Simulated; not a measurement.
We look at the energy change from cell B to cell A (Al taken out, 2 Al replaced by Ti). Reaction: cell B + 2 Ti (hcp) → cell A + 3 Al (fcc). Negative: the products are lower in energy.

Cell A: a cell of composition Ti3Al44O72, 3.89 g/cm³, strained in plane, with a, b and their angle held at those of Al2O3 (corundum, R-3c); spin state with PBE: run without spin, k-point mesh 3×3×2.
```yaml
crystal:
  lattice:
    - [9.61603, 0.00000, 0.00480]
    - [-4.80801, 8.32773, -0.00082]
    - [0.00656, 0.00250, 13.23306]
  atoms:
    - { symbol: Ti, position: [0.97698, 0.01441, 0.15265] }
    - { symbol: Al, position: [0.33440, 0.16263, 0.18983] }
    - { symbol: Al, position: [0.17263, 0.34199, 0.01239] }
    - { symbol: Al, position: [0.17009, 0.33521, 0.31805] }
    - { symbol: Al, position: [0.33317, 0.16711, 0.48253] }
    - { symbol: Al, position: [0.16713, 0.33432, 0.51977] }
    - { symbol: Al, position: [0.99802, 0.99509, 0.35657] }
    - { symbol: Al, position: [0.00009, 0.99956, 0.64671] }
    - { symbol: Al, position: [0.16360, 0.33463, 0.81036] }
    - { symbol: Al, position: [0.99619, 0.99622, 0.84883] }
    - { symbol: Al, position: [0.33304, 0.16653, 0.68499] }
    - { symbol: Ti, position: [0.33016, 0.16128, 0.98080] }
    - { symbol: O, position: [0.34027, 0.99712, 0.25245] }
    - { symbol: O, position: [0.49099, 0.16960, 0.08410] }
    - { symbol: O, position: [0.01138, 0.35645, 0.25724] }
    - { symbol: O, position: [0.33225, 0.32195, 0.08328] }
    - { symbol: O, position: [0.15523, 0.15578, 0.25163] }
    - { symbol: O, position: [0.18063, 0.01137, 0.08501] }
    - { symbol: O, position: [0.18079, 0.16725, 0.58419] }
    - { symbol: O, position: [0.32089, 0.33418, 0.41756] }
    - { symbol: O, position: [0.33256, 0.01352, 0.58466] }
    - { symbol: O, position: [0.16943, 0.48777, 0.42069] }
    - { symbol: O, position: [0.48625, 0.32002, 0.58445] }
    - { symbol: O, position: [0.01513, 0.17967, 0.41820] }
    - { symbol: O, position: [0.01402, 0.33368, 0.91364] }
    - { symbol: O, position: [0.15319, 0.99905, 0.75079] }
    - { symbol: O, position: [0.16761, 0.18035, 0.91195] }
    - { symbol: O, position: [0.00001, 0.15237, 0.74814] }
    - { symbol: O, position: [0.32024, 0.48836, 0.91503] }
    - { symbol: O, position: [0.34592, 0.34706, 0.75005] }
    - { symbol: Ti, position: [0.98562, 0.46585, 0.15276] }
    - { symbol: Al, position: [0.33492, 0.67298, 0.18673] }
    - { symbol: Al, position: [0.16296, 0.82541, 0.02435] }
    - { symbol: Al, position: [0.16709, 0.83322, 0.31582] }
    - { symbol: Al, position: [0.33538, 0.66889, 0.48179] }
    - { symbol: Al, position: [0.16743, 0.83362, 0.51905] }
    - { symbol: Al, position: [0.00440, 0.50206, 0.35629] }
    - { symbol: Al, position: [0.00040, 0.50027, 0.64728] }
    - { symbol: Al, position: [0.16480, 0.83008, 0.81420] }
    - { symbol: Al, position: [0.99915, 0.49932, 0.85156] }
    - { symbol: Al, position: [0.33405, 0.66774, 0.68433] }
    - { symbol: Al, position: [0.33622, 0.67174, 0.98127] }
    - { symbol: O, position: [0.34798, 0.50265, 0.25016] }
    - { symbol: O, position: [0.48526, 0.66522, 0.08160] }
    - { symbol: O, position: [0.99885, 0.84218, 0.25428] }
    - { symbol: O, position: [0.33623, 0.82160, 0.08341] }
    - { symbol: O, position: [0.15751, 0.65709, 0.25390] }
    - { symbol: O, position: [0.18188, 0.51477, 0.08189] }
    - { symbol: O, position: [0.18095, 0.66758, 0.58417] }
    - { symbol: O, position: [0.32146, 0.83512, 0.41845] }
    - { symbol: O, position: [0.33402, 0.51391, 0.58433] }
    - { symbol: O, position: [0.16599, 0.98647, 0.41945] }
    - { symbol: O, position: [0.48691, 0.81962, 0.58382] }
    - { symbol: O, position: [0.01410, 0.67965, 0.41919] }
    - { symbol: O, position: [0.01501, 0.83440, 0.91753] }
    - { symbol: O, position: [0.15379, 0.50213, 0.74897] }
    - { symbol: O, position: [0.16547, 0.67982, 0.91759] }
    - { symbol: O, position: [0.99925, 0.65239, 0.75008] }
    - { symbol: O, position: [0.32214, 0.98393, 0.91501] }
    - { symbol: O, position: [0.34669, 0.84724, 0.74960] }
    - { symbol: Al, position: [0.52852, 0.01260, 0.15134] }
    - { symbol: Al, position: [0.66523, 0.33666, 0.01448] }
    - { symbol: Al, position: [0.66476, 0.32790, 0.31485] }
    - { symbol: Al, position: [0.83298, 0.16604, 0.47891] }
    - { symbol: Al, position: [0.66591, 0.33258, 0.51820] }
    - { symbol: Al, position: [0.50043, 0.00429, 0.35082] }
    - { symbol: Al, position: [0.49992, 0.00044, 0.64624] }
    - { symbol: Al, position: [0.66964, 0.33347, 0.81118] }
    - { symbol: Al, position: [0.50461, 0.00018, 0.84817] }
    - { symbol: Al, position: [0.83370, 0.16664, 0.68279] }
    - { symbol: Al, position: [0.82831, 0.16222, 0.98634] }
    - { symbol: O, position: [0.84681, 0.99113, 0.25809] }
    - { symbol: O, position: [0.99855, 0.17680, 0.07172] }
    - { symbol: O, position: [0.49849, 0.34781, 0.25047] }
    - { symbol: O, position: [0.82829, 0.32291, 0.07144] }
    - { symbol: O, position: [0.63831, 0.15081, 0.25505] }
    - { symbol: O, position: [0.67754, 0.00577, 0.07242] }
    - { symbol: O, position: [0.68051, 0.16675, 0.58335] }
    - { symbol: O, position: [0.82105, 0.33436, 0.41801] }
    - { symbol: O, position: [0.83387, 0.01354, 0.58339] }
    - { symbol: O, position: [0.66680, 0.48616, 0.41736] }
    - { symbol: O, position: [0.98688, 0.31998, 0.58358] }
    - { symbol: O, position: [0.51213, 0.18109, 0.42085] }
    - { symbol: O, position: [0.51314, 0.33634, 0.91526] }
    - { symbol: O, position: [0.65353, 0.00010, 0.74801] }
    - { symbol: O, position: [0.66499, 0.18150, 0.91300] }
    - { symbol: O, position: [0.49981, 0.15368, 0.74947] }
    - { symbol: O, position: [0.81810, 0.48843, 0.91329] }
    - { symbol: O, position: [0.84827, 0.34708, 0.74832] }
    - { symbol: Al, position: [0.50025, 0.50196, 0.14964] }
    - { symbol: Al, position: [0.83636, 0.66688, 0.18710] }
    - { symbol: Al, position: [0.66209, 0.83048, 0.01433] }
    - { symbol: Al, position: [0.66380, 0.83243, 0.31713] }
    - { symbol: Al, position: [0.83274, 0.66468, 0.48230] }
    - { symbol: Al, position: [0.66765, 0.83348, 0.51906] }
    - { symbol: Al, position: [0.50176, 0.50012, 0.35209] }
    - { symbol: Al, position: [0.50007, 0.49990, 0.64692] }
    - { symbol: Al, position: [0.66761, 0.83425, 0.81272] }
    - { symbol: Al, position: [0.50012, 0.50370, 0.84858] }
    - { symbol: Al, position: [0.83313, 0.66592, 0.68450] }
    - { symbol: Al, position: [0.83273, 0.66601, 0.98100] }
    - { symbol: O, position: [0.84439, 0.49860, 0.25225] }
    - { symbol: O, position: [0.98222, 0.66470, 0.08487] }
    - { symbol: O, position: [0.50298, 0.84773, 0.24975] }
    - { symbol: O, position: [0.83050, 0.81873, 0.08204] }
    - { symbol: O, position: [0.65422, 0.65339, 0.25008] }
    - { symbol: O, position: [0.67841, 0.51375, 0.08207] }
    - { symbol: O, position: [0.68014, 0.66621, 0.58421] }
    - { symbol: O, position: [0.81879, 0.83066, 0.42065] }
    - { symbol: O, position: [0.83281, 0.51301, 0.58392] }
    - { symbol: O, position: [0.66541, 0.98472, 0.41834] }
    - { symbol: O, position: [0.98698, 0.81918, 0.58449] }
    - { symbol: O, position: [0.51370, 0.67938, 0.41728] }
    - { symbol: O, position: [0.51166, 0.83041, 0.91154] }
    - { symbol: O, position: [0.65223, 0.49922, 0.74939] }
    - { symbol: O, position: [0.66676, 0.67995, 0.91527] }
    - { symbol: O, position: [0.50075, 0.65348, 0.74891] }
    - { symbol: O, position: [0.82032, 0.98585, 0.91329] }
    - { symbol: O, position: [0.84684, 0.84581, 0.74904] }
```

Cell B: a cell of composition TiAl47O72, 3.89 g/cm³, strained in plane, with a, b and their angle held at those of Al2O3 (corundum, R-3c); spin state with PBE: net moment 1.0 μB a cell, k-point mesh 3×3×2.
```
CELL_PARAMETERS angstrom
      9.61603     0.00000    -0.00019
     -4.80801     8.32773    -0.00388
     -0.00026    -0.00628    13.15673
ATOMIC_POSITIONS crystal
  Ti 0.99577 0.99786 0.14550
  Al 0.33577 0.16722 0.18503
  Al 0.16888 0.33630 0.01743
  Al 0.16718 0.33392 0.31558
  Al 0.33320 0.16663 0.48157
  Al 0.16658 0.33310 0.51916
  Al 0.99910 0.99857 0.35401
  Al 0.00001 0.00004 0.64815
  Al 0.16596 0.33354 0.81408
  Al 0.00007 0.00032 0.85218
  Al 0.33339 0.16668 0.68544
  Al 0.33448 0.16613 0.98059
  O  0.34672 0.99961 0.25031
  O  0.48980 0.16822 0.08365
  O  0.00058 0.34736 0.25036
  O  0.33332 0.31987 0.08350
  O  0.15648 0.15405 0.25286
  O  0.19233 0.01533 0.08001
  O  0.18027 0.16663 0.58370
  O  0.32026 0.33389 0.41744
  O  0.33327 0.01345 0.58355
  O  0.16664 0.48617 0.41695
  O  0.48633 0.31961 0.58352
  O  0.01389 0.18016 0.41759
  O  0.01399 0.33533 0.91464
  O  0.15307 0.00027 0.75005
  O  0.16666 0.18063 0.91678
  O  0.99976 0.15297 0.74994
  O  0.31997 0.48701 0.91634
  O  0.34661 0.34688 0.75002
  Al 0.00072 0.50050 0.14789
  Al 0.33350 0.66676 0.18536
  Al 0.16826 0.83222 0.01786
  Al 0.16717 0.83215 0.31569
  Al 0.33318 0.66644 0.48144
  Al 0.16640 0.83301 0.51924
  Al 0.99974 0.49932 0.35249
  Al 0.00007 0.50001 0.64768
  Al 0.16756 0.83427 0.81424
  Al 0.00011 0.50090 0.85116
  Al 0.33334 0.66669 0.68512
  Al 0.33311 0.66678 0.98126
  O  0.34693 0.50003 0.25009
  O  0.48598 0.66628 0.08299
  O  0.99718 0.83994 0.25503
  O  0.33478 0.81977 0.08297
  O  0.15334 0.65267 0.25018
  O  0.18097 0.51538 0.08288
  O  0.18036 0.66662 0.58345
  O  0.31974 0.83306 0.41691
  O  0.33325 0.51346 0.58339
  O  0.16651 0.98584 0.41771
  O  0.48624 0.81942 0.58353
  O  0.01381 0.67878 0.41820
  O  0.01345 0.83357 0.91713
  O  0.15331 0.50050 0.74943
  O  0.16684 0.68057 0.91645
  O  0.00028 0.65362 0.75005
  O  0.32104 0.98630 0.91478
  O  0.34718 0.84687 0.74950
  Al 0.50032 0.00016 0.14804
  Al 0.83239 0.16887 0.18561
  Al 0.66646 0.33370 0.01883
  Al 0.66615 0.33280 0.31539
  Al 0.83296 0.16620 0.48152
  Al 0.66652 0.33305 0.51912
  Al 0.49973 0.00000 0.35232
  Al 0.49985 0.99987 0.64772
  Al 0.66673 0.33343 0.81436
  Al 0.50075 0.00036 0.85125
  Al 0.83329 0.16684 0.68537
  Al 0.83441 0.17003 0.98074
  O  0.84334 0.00385 0.25485
  O  0.98630 0.17981 0.08068
  O  0.50050 0.34740 0.25040
  O  0.83198 0.32248 0.08357
  O  0.65220 0.15323 0.25051
  O  0.68098 0.01396 0.08357
  O  0.68017 0.16658 0.58361
  O  0.81943 0.33270 0.41710
  O  0.83324 0.01352 0.58376
  O  0.66668 0.48631 0.41695
  O  0.98634 0.31967 0.58347
  O  0.51324 0.18016 0.41705
  O  0.51364 0.33348 0.91639
  O  0.65329 0.99993 0.75001
  O  0.66698 0.18073 0.91617
  O  0.50038 0.15333 0.74962
  O  0.81968 0.48664 0.91612
  O  0.84681 0.34734 0.74952
  Al 0.49972 0.50008 0.14792
  Al 0.83181 0.66250 0.18708
  Al 0.66300 0.83304 0.01675
  Al 0.66519 0.83306 0.31602
  Al 0.83334 0.66620 0.48171
  Al 0.66649 0.83313 0.51942
  Al 0.49995 0.49977 0.35225
  Al 0.49986 0.49991 0.64782
  Al 0.66681 0.83294 0.81387
  Al 0.49954 0.49961 0.85143
  Al 0.83321 0.66654 0.68549
  Al 0.83176 0.66487 0.98041
  O  0.84665 0.49844 0.25090
  O  0.98644 0.66769 0.08387
  O  0.49969 0.84672 0.25026
  O  0.82470 0.81112 0.08057
  O  0.65312 0.65353 0.25023
  O  0.67938 0.51221 0.08371
  O  0.68004 0.66641 0.58370
  O  0.81881 0.83282 0.41806
  O  0.83308 0.51340 0.58363
  O  0.66495 0.98576 0.41813
  O  0.98627 0.81958 0.58380
  O  0.51316 0.67981 0.41689
  O  0.51332 0.83327 0.91625
  O  0.65287 0.49979 0.74981
  O  0.66580 0.67977 0.91534
  O  0.49975 0.65299 0.74962
  O  0.81996 0.98707 0.91712
  O  0.84711 0.84700 0.75010
```

Reference: Al (fcc, Fm-3m), 1 atom in the cell, k-point mesh 26×26×26 on the run's own vectors. Conventional cell: a = b = c = 4.041 Å, α = β = γ = 90.00°.

Reference: Ti (hcp, P6₃/mmc), 2 atoms in the cell; spin state with PBE: run without spin, k-point mesh 24×24×14 on the run's own vectors. Conventional cell: a = 2.940 Å, b = 2.940 Å, c = 4.654 Å, α = 90.00°, β = 90.00°, γ = 120.00°.

Computed with an electronic-structure code (plane waves, PAW), its PAW set soft_1, cutoff 420 eV, 500 eV for r2SCAN. The structures are at rest with PBE, within the held lattices; other levels are single points on them. Neutral cells; Fermi-Dirac smearing of at most 0.10 eV in the solids, energies taken to zero width. The lattices are those relaxed with PBE or held as stated, so at other levels the solids can be strained, which adds to the spread. Larger cells are relaxed from a start prepared with the learned potential CHGNet, on a coarser mesh till forces fall under 0.03 eV/Å, which some starts already meet. A dispersion term (D3(BJ), or D4 for r2SCAN) was computed beside these levels and is taken off wherever the name lacks it. Space groups of crystals are read within 0.01 Å. No zero-point or thermal terms. No structure search was made; lower ones may exist. No search over spin orders was made beyond those shown. Values are for these cell sizes.

Q: What value does PBE give?

A: 3.71 eV, for cell B + 2 Ti (hcp) → cell A + 3 Al (fcc).

Q: List the value at the remaining levels and say how far they part.

A: 
```
Method  value (eV)  less PBE
------  ----------  --------
r2SCAN        4.59      0.88
```

The levels shown span 0.88 eV, from PBE (3.71) to r2SCAN (4.59).

The program is a code for electronic structure.
